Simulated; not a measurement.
# By hand: formation energy of BC7 (P-43m) from the elements

We look at the formation energy of BC7 (P-43m) from the elements. Reaction: B (R-3m) + 7 C (graphite) → BC7 (P-43m). The sign is products less reactants. The value is per atom of the solid.

BC7 (P-43m), 8 atoms in the cell; this is a structure built by hand that this text hasn't matched to a measured one. Conventional cell: a = b = c = 3.603 Å, α = β = γ = 90.00°.

Setting: static, neutral cells (PAW) whose structures rest at the PBE+D3(BJ) level. The program runs with its default PAW set. Other levels take these structures. The lattices are those relaxed with PBE+D3(BJ), so at other levels the solids can be strained. A dispersion term (D3(BJ), or D4 for r2SCAN) was computed beside these levels and is taken off wherever the name lacks it.

Total energies of the cells in eV, at zero smearing width. They compare only within one column; the weights balance every element.

| cell | atoms | weight | r2SCAN |
|---|---|---|---|
| BC7 (P-43m) | 8 | +12 | -1916.23220 |
| B (R-3m) | 12 | −1 | -1878.62213 |
| C (graphite) | 4 | −21 | -1006.66207 |

r2SCAN: 12 × (-1916.23220) − (-1878.62213) − 21 × (-1006.66207) = 23.739 eV; dividing by 96 atoms gives 0.25 eV/atom.

What follows from the r2SCAN value: A formula unit of BC7 has 8 atoms, so it forms with 0.2473 × 8 = 1.978 eV, or 190.8 kJ/mol at 96.485 kJ/mol per eV.
